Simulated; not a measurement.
**In(As,Sb): In$_{9}$As$_{5}$Sb$_{4}$**

A 54-atom cell of In(As,Sb) started in the zinc blende structure, site fractions As 0.556, Sb 0.444, short-range order 0.00 among the nearest mixed sites of the first mixed sublattice (0 is random, a negative value favours unlike neighbours), space group P1 at the end.

The mixing enthalpy is taken against the end members in the zinc blende type, relaxed in the same cell and mesh.

The numbers are results of PBE (plane waves to 420 eV, PAW), not measurements. Spin–orbit coupling is left out; with elements this heavy it can move edges by tenths of an eV. Its k-point mesh 2×2×2 shifted by 0.5, 0.5, 0.5, Fermi–Dirac width 0.01 eV.

The volume per atom comes out as 32.57 Å³. The As–In bonds (within 1.22 times the sum of covalent radii) is 2.711 Å on average, from 2.663 to 2.752 (60) and the In–Sb bonds (within 1.22 times the sum of covalent radii) is 2.838 Å on average, from 2.797 to 2.883 (48). The mixing enthalpy per site of the mixed sublattice is 38 meV, the departure of the mean lattice parameter from Vegard's line is under 0.15 %, inside the noise of the relaxations and the PBE gap over the mesh and listed points off it comes out as closed or nearly so.

```xyz
54
Lattice="-0.0280 9.5671 9.5684 9.5666 -0.0275 9.5679 9.5657 9.5657 -0.0265" Properties=species:S:1:pos:R:3 pbc="T T T"
In    -0.1022     0.0864    -0.0800
In     3.1863     3.1835    -0.1627
In     6.3724     6.3814    -0.0222
In     3.2617    -0.0854     3.2509
In     6.4423     3.1145     3.2476
In     9.6341     6.2826     3.2358
In     6.3710     0.1286     6.3766
In     9.5598     3.1755     6.3500
In    12.6871     6.2789     6.2810
In     0.0712     3.2637     3.2586
In     3.1838     6.3942     3.3199
In     6.2148     9.5673     3.1638
In     3.2606     3.2362     6.3265
In     6.3081     6.2970     6.3073
In     9.6393     9.4693     6.2788
In     6.3020     3.1106     9.4993
In     9.6396     6.2729     9.4743
In    12.8245     9.6226     9.6317
In     0.0645     6.3008     6.3067
In     3.2210     9.6295     6.2959
In     6.2101    12.7481     6.3603
In     3.2256     6.2965     9.6324
In     6.2934     9.6232     9.6310
In     9.5422    12.7404     9.6991
In     6.2147     6.3645    12.7647
In     9.5434     9.6861    12.7524
In    12.7197    12.7339    12.7453
Sb     1.6304     1.5890     1.5914
Sb     4.7704     4.7478     1.6198
Sb     7.9764     7.9753     1.6237
As     4.7950     1.6045     4.7781
As     7.9816     4.7419     4.7871
As    11.2019     7.9006     4.7367
As     7.9472     1.6467     7.9283
As    11.1652     4.7205     7.8806
Sb    14.3219     7.9701     7.9110
As     1.6589     4.7766     4.8056
As     4.7625     7.9765     4.8017
Sb     7.9343    11.1582     4.7645
As     4.7758     4.7607     7.9619
Sb     7.9352     7.9493     7.9537
Sb    11.1780    11.1814     7.9580
Sb     7.9315     4.7560    11.1540
Sb    11.1607     7.9677    11.1858
As    14.3252    11.1960    11.1700
Sb     1.6128     7.9826     7.9702
As     4.7428    11.1484     7.9451
Sb     7.9581    14.3079     7.9501
As     4.7447     7.9586    11.1739
As     7.9311    11.1685    11.1941
As    11.1743    14.3166    11.1943
Sb     7.9392     7.9823    14.3489
As    11.1530    11.1909    14.3436
As    14.2632    14.3059    14.3145
```
